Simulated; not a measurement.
Given:

End structure of NH3 on the 1x1 (111) surface of fcc Au (the real clean face reconstructs), one in a 2x2 cell, started at the site 'bridge Au-Au (span 2.9 Å)':

```xyz
20
Lattice="5.8792 0.0000 0.0000 -2.9396 5.0915 0.0000 0.0000 0.0000 26.5000" Properties=species:S:1:pos:R:3 pbc="T T T"
Au     0.0000     1.6972     9.6496
Au    -1.4698     4.2429     9.6496
Au     2.9396     1.6972     9.6496
Au     1.4698     4.2429     9.6496
Au     1.4698     0.8486    12.0651
Au     0.0000     3.3943    12.0651
Au     4.4094     0.8486    12.0651
Au     2.9396     3.3943    12.0651
Au    -0.0011     0.0105    14.4400
Au    -1.4631     2.5425    14.4399
Au     2.9387     0.0010    14.4240
Au     1.4610     2.5423    14.4399
Au    -0.0021     1.6994    16.8741
Au    -1.4689     4.2480    16.8341
Au     2.9380     1.6952    16.8339
Au     1.4642     4.2466    16.8339
N     -0.0016     1.6979    19.3287
H      0.9605     1.6391    19.6620
H     -0.4319     2.5612    19.6592
H     -0.5346     0.8945    19.6610
```

Model: 20-atom slab, 7.2 Å thick at the start under the adsorbate (thin: gaps and levels are the slab's own), 6x6x1 mesh, Fermi-Dirac 0.1 eV, dipole correction, 8 atoms held, the rest relaxed; no symmetry held; no spin, no spin-orbit, no U, no dispersion correction. At the end it is bonded to Au. In PBE it is, or lies within 0.03 eV of, the lowest of the starts that converged.

A negative adsorption energy means that the adsorbate is more stable on the surface than in its reference.

What is the computed change of the step from the bottom to the top vacuum level, against the clean slab (PBE)?

-2.34 eV

Predict the work function of the top face from PBE.

2.77 eV

Give the change of the work function at the level PBE.

-2.35 eV

Predict the adsorption energy against NH3(g) from PBE.

-0.19 eV
